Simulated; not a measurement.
Consider IrO₂ in the rutile structure (space group P4_2/mnm, No. 136; a = 4.5293 Å, c = 3.1798 Å).

The other end (x = 1) is IrSe2 in the rutile structure (space group P4_2/mnm, No. 136; a hypothetical phase, not in the database extracts checked): 21.22 Å³/atom, gap zero; this end may not be an ambient phase.

All numbers come from Kohn–Sham DFT with the PBE functional, run with PAW and 420 eV plane waves, no spin-orbit coupling.

Se replaces a fraction x of O; each row is one arrangement (x, atoms in the cell, starting space group or random), fully relaxed.

One change was made to it. Results:

| quantity | base | after |
|---|---|---|
| shortest interatomic distance | 1.976 Å | 2.026 Å |
| mixing energy (to 0.01 eV only: unlike meshes or grids) (against an end that may be hypothetical) | – | +0.27 eV/atom |
| deviation of the volume from the linear (Vegard-type) interpolation | – | -5.5 % |
| band gap | zero | zero |

Which change produced these results?
A. x(Se) = 0.75, 12 atoms, Pc
B. x(Se) = 0.875, 12 atoms, Pmm2
C. x(Se) = 0.375, 12 atoms, Cm

C, x(Se) = 0.375, 12 atoms, Cm. For comparison, the mixing energy in the other runs: x(Se) = 0.875, 12 atoms, Pmm2 gives +0.06 eV/atom; x(Se) = 0.75, 12 atoms, Pc gives +0.05 eV/atom.

These are small ordered cells, not random alloys; other orderings at the same x differ. Spin-orbit coupling, missing from the scalar runs, can matter with Ir. No phonon test of stability was made. No Hubbard U is applied, and correlation can decide whether such a compound is a metal. The final runs are not spin-polarised. IrSe2 and Ir4Se7O have a high density of states at the Fermi level and may be magnetic at this level.
